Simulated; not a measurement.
# What x(Cu) = 0.333, 6 atoms, R32 does to Zn

Base system: Zn in the hcp (Mg type) structure (space group P6_3/mmc, No. 194; a = 2.647 Å, c = 4.679 Å).

The other end (x = 1) is Cu in the hcp (Mg type) structure (space group P6_3/mmc, No. 194; a model cell, its experimental status unchecked): 11.45 Å³/atom, gap zero; this end may not be an ambient phase.

The change: Cu replaces 33.3 % of the Zn, ordered in a cell of 6 atoms (starting symmetry R32) and fully relaxed.

Level of theory: DFT with r2SCAN, PAW potentials and a 500 eV plane-wave cutoff, no spin-orbit coupling. Γ-centred 12×12×12 mesh, Fermi–Dirac width 0.05 eV, for the changed cell.

- Volume per atom = 12.92 Å³ (base 14.19 Å³)
- Density = 8.33 g/cm³ (base 7.65 g/cm³)
- Shortest interatomic distance = 2.596 Å (base 2.647 Å)
- Band gap = zero (base zero)
- Mixing energy = -0.09 eV/atom (to 0.01 eV only: unlike meshes or grids) (against an end that may be hypothetical)
- Deviation of the volume from the linear (Vegard-type) interpolation = -2.7 %

Final structure:

```
Zn2Cu
1.0
    2.30701     1.33195     4.20482
   -2.30701     1.33195     4.20482
    0.00000    -2.66390     4.20482
Cu Zn
2 4
Direct
  0.16827   0.16827   0.16827
  0.83173   0.83173   0.83173
  0.50000   0.50000   0.50000
  0.32825   0.67175   0.00000
  0.00000   0.32825   0.67175
  0.67175   0.00000   0.32825
```

Each cell is one ordered arrangement of few atoms, which overstates ordering effects compared with a random alloy. Stability against distortions was not tested. All final runs are without spin polarisation. This is not the structure that Cu has at room temperature and ambient pressure.
